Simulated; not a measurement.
HfO2: response to strain

Consider HfO2 in the fluorite structure (space group Fm-3m, No. 225; a = 5.098 Å). Axes: x, y, z lie along the cube axes.

Strains are applied to the cell and any free atomic positions relax.

Levels (PAW, earlier PAW set): PBE (420 eV, no spin-orbit coupling); r2SCAN (500 eV, scalar-relativistic without spin-orbit coupling); HSE06 (420 eV, scalar-relativistic without spin-orbit coupling); PBE+SOC (600 eV, spin-orbit coupling included).

Band gaps by level, all at the geometries relaxed with PBE:

```
case                                PBE   r2SCAN    HSE06  PBE+SOC
------------------------------  -------  -------  -------  -------
base                            3.75 eV  4.24 eV  5.34 eV  3.75 eV
isotropic strain −0.94 %        3.82 eV        ?        ?  3.82 eV
uniaxial strain ε_yy = +4.10 %  3.32 eV  3.82 eV        ?  3.33 eV
```

**Question.** Complete the table.

**Answer.** 
- isotropic strain −0.94 %, r2SCAN: 4.32 eV
- isotropic strain −0.94 %, HSE06: 5.43 eV
- uniaxial strain ε_yy = +4.10 %, HSE06: 4.94 eV

Single points use the geometry relaxed with PBE. HSE06 gaps are upper bounds (no full band path). Differences between runs with and without spin-orbit coupling are approximate. With Hf present, leaving out spin-orbit coupling can change the band edges. Whether these cells are dynamically stable was not tested. This is not the structure that HfO2 has at room temperature and ambient pressure.
